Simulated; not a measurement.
A computed series for Zr: response to strain

The reference is Zr in the hcp (Mg type) structure (space group P6_3/mmc, No. 194; a = 3.231 Å, c = 5.179 Å; relaxed with 0.1 eV smearing). Axes: x lies along a and z along c of the hexagonal cell.

Strains are applied to the cell and any free atomic positions relax; under stress the whole cell relaxes.

The values are results of DFT with PBE, PAW potentials and a 420 eV plane-wave cutoff, no spin-orbit coupling, earlier PAW set, not measurements.

Candidates:
(a) uniaxial strain ε_xx = −0.83 %
(b) strain tensor (xx, yy, zz, yz, xz, xy) = (+2.14, +2.23, −0.81, −0.78, +1.36, −1.58) %
(c) uniaxial stress, 3 GPa compression along x

Notes on the quantities. energy relative to the base: free energy F.

Q: Order them by energy relative to the base, highest first.

A: (b) strain tensor (xx, yy, zz, yz, xz, xy) = (+2.14, +2.23, −0.81, −0.78, +1.36, −1.58) % (+15 meV/atom), (c) uniaxial stress, 3 GPa compression along x (+6.6 meV/atom), (a) uniaxial strain ε_xx = −0.83 % (+0.7 meV/atom)

Stability under load was not tested beyond the relaxation. The final runs are not spin-polarised.
